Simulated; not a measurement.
Strongest site found for several adsorbates on rock-salt TiN (100) (N + Ti on top).

Host crystal: rock-salt TiN, a metal or without a clear band gap (PBE).

Calculation: PBE (plane waves to 420 eV, PAW).

Counted are starts at which the adsorbate stayed whole and on top. Thin slabs; no dispersion, zero-point or thermal terms; negative values mean binding.

| adsorbate, area an adsorbate | reference | bonded to | E_ads (eV) | shortest bond to the host (Å) |
|---|---|---|---|---|
| OH, 36 Å² | H2O(g) − ½ H2(g) | Ti | -0.79 | 1.86 |
| O, 18 Å² | ½ O2(g) | Ti | -2.38 | 1.62 |
| O, 36 Å² | ½ O2(g) | Ti | -2.88 | [?] |
| O, 9 Å² | ½ O2(g) | Ti | -1.73 | 1.60 |
| H, 9 Å² | ½ H2(g) | Ti | [?] | 1.72 |
| H, 36 Å² | ½ H2(g) | Ti | [?] | 1.76 |

### Question
Fill in the missing entries.

### Answer

- O, 36 Å², shortest bond to the host (Å): 1.64
- H, 9 Å², E_ads (eV): 0.75
- H, 36 Å², E_ads (eV): 0.33
